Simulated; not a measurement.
## PBE against r2SCAN: EuO

The parent structure is EuO in the rock salt structure (space group Fm-3m, No. 225; a = 5.062 Å; ferromagnetic).

(Cell as relaxed with PBE.)

Levels (PAW): PBE (420 eV, no spin-orbit coupling); r2SCAN (500 eV, no SOC).

Each level relaxes its own structure.

| quantity | PBE | r2SCAN |
|---|---|---|
| volume per atom | 16.21 Å³ | 16.07 Å³ |
| lattice parameter a | 506.2 pm | 504.7 pm |
| band gap | zero | zero |
| magnetic state | ferromagnetic | ferromagnetic |
| largest site moment | 6.58 μB | 6.65 μB |

PBE's volume per atom lies 0.14 Å³ above r2SCAN's (0.9 %); PBE's lattice parameter a lies 1.5 pm above r2SCAN's (0.3 %); PBE's largest site moment lies 0.07 μB below r2SCAN's; the two agree on the band gap and magnetic state. Neither level is exact; r2SCAN is the comparison here, not a measurement.

The magnetic state is the one reached from the starting moments; real EuO is ferromagnetic too at low temperature. The state of the 4f shell was not checked for lower solutions. No phonon test of stability was made. No Hubbard U is applied. Real EuO is a semiconductor, so the zero gap is a failure of both levels, which place the 4f states too high.
